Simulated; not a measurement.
Start from AlP in the zinc blende structure (space group F-43m, No. 216; a = 5.508 Å). Axes: x, y, z lie along the cube axes.

(Cell as relaxed with PBE.)

Levels (PAW): PBE (420 eV, without spin-orbit coupling); r2SCAN (500 eV, spin-orbit coupling left out).

Each level relaxes its own structure.

```csv
base,PBE,r2SCAN
volume per atom,20.88 Å³,20.56 Å³
lattice parameter a,5.508 Å,5.479 Å
band gap,1.63 eV,1.93 eV
```

Now apply this change: a free-standing slab of 5 layers (10 atoms, 2 a layer) is cut normal to [110], with 15 Å of vacuum and the in-plane cell held at bulk.

```json
[
 {"quantity": "shortest interatomic distance", "PBE": "2.331 Å", "r2SCAN": "2.312 Å"},
 {"quantity": "gap character", "PBE": "indirect, Γ → X", "r2SCAN": "indirect, Γ → X"},
 {"quantity": "smallest direct gap", "PBE": "1.32 eV", "r2SCAN": "1.61 eV"},
 {"quantity": "band gap", "PBE": "1.06 eV", "r2SCAN": "1.39 eV"},
 {"quantity": "excess energy per area of both faces (slab less bulk energy over the cell's area: twice a surface energy)", "PBE": "1.80 J/m²", "r2SCAN": "2.08 J/m²"}
]
```

PBE's shortest interatomic distance lies 0.019 Å above r2SCAN's (0.8 %); PBE's smallest direct gap lies 0.29 eV below r2SCAN's; PBE's band gap lies 0.33 eV below r2SCAN's; PBE's excess energy per area of both faces lies 0.28 J/m² below r2SCAN's; the two agree on the gap character. Neither level is exact; r2SCAN is the comparison here, not a measurement.

Slab and bulk use different k-meshes, which limits the precision of the excess energy. Whether these cells are dynamically stable was not tested. Labels are those of the standard path for the cell's own space group.
